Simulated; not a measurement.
Consider interstitial C in wurtzite GaN, neutral cell. The step: a concerted move, in which N travels most (a rearrangement that moves the defect's centre by under 1 Å); the atom moves 1.30 Å along (0.42, 0.39, 0.00) of the unit cell; at the start the C atom holds a host N site and a host atom stands off its site; at the end the C atom holds a host N site and a host atom stands off its site; the moving atom starts with neighbours C at 1.30; Ga at 1.89, Ga at 1.92 Å and ends with C at 1.30; Ga at 1.89, Ga at 1.90 Å. A PBE band (plane-wave PAW, one k-point at (0.125, 0.250, 0.250), 72 host sites, 47 SCF runs with any check of the saddle's order, static, without spin polarisation, no finite-size correction) gives a forward barrier of 0.20 eV. The saddle point's order was not checked, and it lies on a symmetry element of the cell, where a band can be held. A triplet state, which may lie lower for such a C–N pair, was not tried. The charge state is imposed; whether it is stable for some Fermi level was not computed. Sites that were not tried may lie lower. The order of the sites in energy changes with the mesh.

Single points at the band's start and saddle point can refine it. Rough cost of one point, in units of the band's mean SCF on the same machine:

```tsv
Level	Cost of one point
PBE, a 2×2×2 k-point mesh shifted by half a step along c	about 3
r2SCAN at 500 eV, one k-point at (0.125, 0.250, 0.250)	about 2
```

**Question.** Which of these move the barrier by more than 0.1 eV, and how far does each move it?

**Answer.** Not one does. PBE, a 2×2×2 k-point mesh shifted by half a step along c: -0.01 eV; r2SCAN at 500 eV, one k-point at (0.125, 0.250, 0.250): +0.08 eV. Each functional is compared with PBE at the same k-points.

The program is a quantum-chemistry and plane-wave code.
